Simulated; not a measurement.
## (AlAs)2/(InAs)18 zinc blende (001) superlattice on AlAs

A (001) superlattice of 2 double layers of AlAs and 18 of InAs (both in the zinc blende type), in-plane lattice that of AlAs; the cell holds Al2As20In18.

The numbers are results of PBE (plane waves to 420 eV, PAW), not measurements. No spin–orbit coupling; PBE gaps are too small against experiment. Its k-point mesh 8×8×1, Fermi–Dirac width 0.01 eV.

- period: 65.61 Å
- in-plane lattice vector: 4.051 Å
- strain of bulk InAs held on this lattice, in plane and along the normal: -7.40 %, then +7.54 %
- PBE gap of the superlattice over the mesh and listed points off it: under 0.05 eV, a closing that PBE's small gaps can cause

```
CELL_PARAMETERS angstrom
      4.05122     0.00000     0.00000
      0.00000     4.05122     0.00000
      0.00000     0.00000    65.60522
ATOMIC_POSITIONS crystal
  Al 0.00000 0.00000 0.00034
  As 0.50000 0.00000 0.02227
  Al 0.50000 0.50000 0.04419
  As 0.00000 0.50000 0.06572
  In 0.00000 0.00000 0.09127
  As 0.50000 0.00000 0.11659
  In 0.50000 0.50000 0.14193
  As 0.00000 0.50000 0.16730
  In 0.00000 0.00000 0.19266
  As 0.50000 0.00000 0.21803
  In 0.50000 0.50000 0.24339
  As 0.00000 0.50000 0.26876
  In 0.00000 0.00000 0.29411
  As 0.50000 0.00000 0.31947
  In 0.50000 0.50000 0.34482
  As 0.00000 0.50000 0.37018
  In 0.00000 0.00000 0.39553
  As 0.50000 0.00000 0.42088
  In 0.50000 0.50000 0.44623
  As 0.00000 0.50000 0.47158
  In 0.00000 0.00000 0.49692
  As 0.50000 0.00000 0.52227
  In 0.50000 0.50000 0.54761
  As 0.00000 0.50000 0.57296
  In 0.00000 0.00000 0.59831
  As 0.50000 0.00000 0.62365
  In 0.50000 0.50000 0.64900
  As 0.00000 0.50000 0.67435
  In 0.00000 0.00000 0.69971
  As 0.50000 0.00000 0.72506
  In 0.50000 0.50000 0.75042
  As 0.00000 0.50000 0.77577
  In 0.00000 0.00000 0.80114
  As 0.50000 0.00000 0.82650
  In 0.50000 0.50000 0.85187
  As 0.00000 0.50000 0.87723
  In 0.00000 0.00000 0.90260
  As 0.50000 0.00000 0.92794
  In 0.50000 0.50000 0.95326
  As 0.00000 0.50000 0.97881
```
